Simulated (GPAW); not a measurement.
## Several settings converged on LuP (I4mm, 2 atoms in the cell)

```yaml
crystal:
  lattice:
    - [0.00000, 2.74805, 2.74805]
    - [2.74805, 0.00000, 2.74805]
    - [2.74805, 2.74805, 0.00000]
  atoms:
    - { symbol: Lu, position: [0.00910, 0.00910, 0.99090] }
    - { symbol: P, position: [0.50000, 0.50000, 0.50000] }
```

Base method: LDA (Perdew-Wang 92), GPAW PAW datasets LDA (gpaw-data 1.0.1) (plane waves; GPAW).

Base settings: mode = pw; ecut = 850 eV; xc = LDA; kpts = 5 5 5; mesh shift (steps) = 0 0 0; occupations.name = fermi-dirac; occupations.width = 0.1 eV; nbands = -8; convergence.density = 1e-05 e/electron; convergence.energy = 1e-05 eV/electron.

The count of work is k-points × plane waves × bands × iterations; it is no time. Core times come from one kind of shared machine, to one figure; runs under 30 s give none.

**The k-point mesh**

The second cell is the first with its lattice scaled by 0.98.

Only quantities that move along the ladder and can be compared are tabulated.

| kpts | free energy less the last step's (meV/atom) | energy of the compressed cell less the first (meV/atom) | pressure (GPa) | largest difference of a force vector from the last step's (eV/Å) | count of work / last | core time / last (rough) |
|---|---|---|---|---|---|---|
| 2 2 2 | 550.73 | -24.42 | -6.24 | 0.305 | 0.039 | – |
| 4 4 4 | 24.68 | -13.41 | -4.58 | 0.027 | 0.13 | – |
| 5 5 5 | 8.09 | -16.51 | -4.88 | 0.006 | 0.18 | 0.4 |
| 7 7 7 | 1.15 | -16.27 | -4.83 | 0.001 | 0.37 | 0.7 |
| 8 8 8 | 0.26 | -16.34 | -4.85 | 0.008 | 0.58 | 0.7 |
| 10 10 10 | 0.00 | -16.87 | -4.89 | 0.000 | 1.0 | 1 |

Coarsest kpts that holds the pressure within 0.2 GPa of the last step, with all finer ones: 5 5 5, at 0.18 of the last step's count of work and about 0.4 of the last step's time; the step before is off by 0.32 GPa.

Coarsest kpts that holds the free energy within 5 meV/atom of the last step, with all finer ones: 7 7 7, at 0.37 of the last step's count of work; the step before is off by 8.1 meV/atom.

Coarsest kpts that holds the energy of the compressed cell less the first within 2 meV/atom of the last step, with all finer ones: 5 5 5, at 0.18 of the last step's count of work and about 0.4 of the last step's time; the step before is off by 3.5 meV/atom.

**The k-point mesh at a smearing width of 0.05 eV**

In this ladder: occupations.width = 0.05 eV.

The second cell is the first with its lattice scaled by 0.98.

Only quantities that move along the ladder and can be compared are tabulated.

```tsv
kpts	free energy less the last step's (meV/atom)	energy of the compressed cell less the first (meV/atom)	pressure (GPa)	largest difference of a force vector from the last step's (eV/Å)	count of work / last	core time / last (rough)
4 4 4	23.64	-12.84	-4.54	0.027	0.11	0.3
6 6 6	4.34	-16.57	-4.80	0.016	0.28	0.7
8 8 8	0.18	-16.12	-4.84	0.005	0.52	0.9
11 11 11	0.00	-16.93	-4.89	0.000	1.0	1
```

Coarsest kpts that holds the forces within 0.02 eV/Å of the last step, with all finer ones: 6 6 6, at 0.28 of the last step's count of work; the step before is off by 0.027 eV/Å.

Coarsest kpts that holds the energy of the compressed cell less the first within 2 meV/atom of the last step, with all finer ones: 6 6 6, at 0.28 of the last step's count of work; the step before is off by 4.1 meV/atom.

Coarsest kpts that holds the pressure within 0.2 GPa of the last step, with all finer ones: 6 6 6, at 0.28 of the last step's count of work; the step before is off by 0.35 GPa.

**The SCF threshold**

Moved along: convergence.energy, convergence.eigenstates.

The mesh stays at the base's, so the ladder's end is converged at best in this setting alone.

Only quantities that move along the ladder and can be compared are tabulated.

| convergence.density | largest difference of a force vector from the last step's (eV/Å) | count of work / last | core time / last (rough) |
|---|---|---|---|
| 0.003 e/electron | 0.017 | 0.15 | – |
| 0.0003 e/electron | 0.002 | 0.26 | – |
| 3e-05 e/electron | 0.000 | 0.35 | 0.3 |
| 1e-05 e/electron | 0.002 | 0.26 | 0.4 |
| 9e-09 e/electron | 0.000 | 1.0 | 1 |

Coarsest convergence.density that holds the forces within 0.01 eV/Å of the last step, with all finer ones: 0.0003 e/electron, at 0.26 of the last step's count of work; the step before is off by 0.017 eV/Å.

On the base run: the starting cell comes from a database of computed structures (which also holds hypothetical and non-ambient phases and stackings), without a prior relaxation at this level. Its lattice was rescaled by up to half a per cent. One atom was moved a little off its site on purpose. In the base run, with a pressure of about -5 GPa the cell is away from its equilibrium volume at this level. The run gives no clean gap (levels at the Fermi energy touch, overlap or are partly filled at this smearing), which alone does not show that the compound is a metal.
